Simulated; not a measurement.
Start of a relaxation of (CaO)14/(CdO)4 rock salt (110) superlattice on CaO:

```
CELL_PARAMETERS angstrom
      3.41619     0.00000     0.00000
      0.00000     4.83124     0.00000
      0.00000     0.00000    30.60177
ATOMIC_POSITIONS crystal
  Ca 0.00000 0.00000 0.00000
  O  0.00000 0.50000 0.00000
  Ca 0.50000 0.50000 0.05582
  O  0.50000 0.00000 0.05582
  Ca 0.00000 0.00000 0.11163
  O  0.00000 0.50000 0.11163
  Ca 0.50000 0.50000 0.16745
  O  0.50000 0.00000 0.16745
  Ca 0.00000 0.00000 0.22327
  O  0.00000 0.50000 0.22327
  Ca 0.50000 0.50000 0.27908
  O  0.50000 0.00000 0.27908
  Ca 0.00000 0.00000 0.33490
  O  0.00000 0.50000 0.33490
  Ca 0.50000 0.50000 0.39072
  O  0.50000 0.00000 0.39072
  Ca 0.00000 0.00000 0.44654
  O  0.00000 0.50000 0.44654
  Ca 0.50000 0.50000 0.50235
  O  0.50000 0.00000 0.50235
  Ca 0.00000 0.00000 0.55817
  O  0.00000 0.50000 0.55817
  Ca 0.50000 0.50000 0.61399
  O  0.50000 0.00000 0.61399
  Ca 0.00000 0.00000 0.66980
  O  0.00000 0.50000 0.66980
  Ca 0.50000 0.50000 0.72562
  O  0.50000 0.00000 0.72562
  Cd 0.00000 0.00000 0.78085
  O  0.00000 0.50000 0.78085
  Cd 0.50000 0.50000 0.83549
  O  0.50000 0.00000 0.83549
  Cd 0.00000 0.00000 0.89013
  O  0.00000 0.50000 0.89013
  Cd 0.50000 0.50000 0.94477
  O  0.50000 0.00000 0.94477
```

Method: PBE (plane waves to 420 eV, PAW). Scalar-relativistic, without spin–orbit coupling. Its k-point mesh 9×7×1, Fermi–Dirac width 0.01 eV.

Held fixed: cell quantities a, b, angles; free forces relaxed under 0.02 eV/Å.

Problem. What does it relax into, and how much energy is released?

Solution. The energy falls by 0.038 eV, and the end has space group Pmmn, which the start had and the run cannot lower.

```
CELL_PARAMETERS angstrom
      3.41619     0.00000     0.00000
      0.00000     4.83124     0.00000
      0.00000     0.00000    30.51083
ATOMIC_POSITIONS crystal
  Ca 0.00000 0.00000 0.99831
  O  0.00000 0.50000 0.00063
  Ca 0.50000 0.50000 0.05513
  O  0.50000 0.00000 0.05487
  Ca 0.00000 0.00000 0.11081
  O  0.00000 0.50000 0.11100
  Ca 0.50000 0.50000 0.16695
  O  0.50000 0.00000 0.16686
  Ca 0.00000 0.00000 0.22285
  O  0.00000 0.50000 0.22290
  Ca 0.50000 0.50000 0.27886
  O  0.50000 0.00000 0.27884
  Ca 0.00000 0.00000 0.33482
  O  0.00000 0.50000 0.33483
  Ca 0.50000 0.50000 0.39081
  O  0.50000 0.00000 0.39079
  Ca 0.00000 0.00000 0.44676
  O  0.00000 0.50000 0.44678
  Ca 0.50000 0.50000 0.50277
  O  0.50000 0.00000 0.50272
  Ca 0.00000 0.00000 0.55867
  O  0.00000 0.50000 0.55876
  Ca 0.50000 0.50000 0.61481
  O  0.50000 0.00000 0.61462
  Ca 0.00000 0.00000 0.67049
  O  0.00000 0.50000 0.67075
  Ca 0.50000 0.50000 0.72731
  O  0.50000 0.00000 0.72499
  Cd 0.00000 0.00000 0.78075
  O  0.00000 0.50000 0.78123
  Cd 0.50000 0.50000 0.83580
  O  0.50000 0.00000 0.83508
  Cd 0.00000 0.00000 0.88983
  O  0.00000 0.50000 0.89054
  Cd 0.50000 0.50000 0.94487
  O  0.50000 0.00000 0.94439
```
